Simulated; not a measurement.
# A computed series for Sc: response to strain

Start from Sc in the hcp (Mg type) structure (space group P6_3/mmc, No. 194; a = 3.318 Å, c = 5.186 Å; relaxed with 0.1 eV smearing). Axes: x lies along a and z along c of the hexagonal cell.

Strains are applied to the cell and any free atomic positions relax.

All numbers come from Kohn–Sham DFT with the PBE functional, run with PAW and 420 eV plane waves, no spin-orbit coupling.

Candidates:
(a) tensor shear ε_xz = +1.14 %
(b) tensor shear ε_xz = +0.57 %
(c) tensor shear ε_xz = +1.43 %

Notes on the quantities. energy relative to the base: free energy F.

**Question.** Order them by energy relative to the base, highest first.

**Answer.** (c) tensor shear ε_xz = +1.43 % (+1.9 meV/atom), (a) tensor shear ε_xz = +1.14 % (+1.2 meV/atom), (b) tensor shear ε_xz = +0.57 % (+0.3 meV/atom)

No phonon test of stability was made. The final runs are not spin-polarised.
